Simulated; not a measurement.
The parent structure is Cd in the hcp (Mg type) structure (space group P6_3/mmc, No. 194; a = 2.962 Å, c = 5.798 Å; close-packed planes stacked along the Cartesian z axis).

Structures relaxed with r2SCAN, PAW, 500 eV (without spin-orbit coupling).

Base:

Simulated powder pattern, Co Kα, λ = 1.79026 Å (kinematic, ideal powder, no thermal factors, no anomalous dispersion; the 8 strongest lines at most, above 2 %, up to 2θ = 90°):

```tsv
2θ (°)	I/Imax (%)	hkl
35.97	41	(002)
40.85	22	(100)
44.86	100	(101)
55.54	18	(102)
70.88	25	(103)
74.37	15	(110)
76.27	4.6	(004)
85.49	21	(112)
```

After one change:

Simulated powder pattern, Co Kα, λ = 1.79026 Å (kinematic, ideal powder, no thermal factors, no anomalous dispersion; the 8 strongest lines at most, above 2 %, up to 2θ = 90°):

```csv
2θ (°),I/Imax (%)
34.28,23
35.61,28
38.78,100
50.26,16
61.39,19
66.07,23
73.03,23
75.02,16
```

Problem. Name the change that was made.
(A) Cd → Bi
(B) Cd → Re
(C) Cd → Sn

Solution. A, Cd → Bi. Its volume per atom is 31.19 Å³ against 22.03 Å³, and its space group is P6_3/mmc (No. 194).

Whether these cells are dynamically stable was not tested. As relaxed here, Sn is a hypothetical phase, not in the database extracts checked. The final runs are not spin-polarised. Re changed shape markedly on relaxing but stayed hcp. No dispersion term is included. This is not the structure that Bi has at room temperature and ambient pressure.
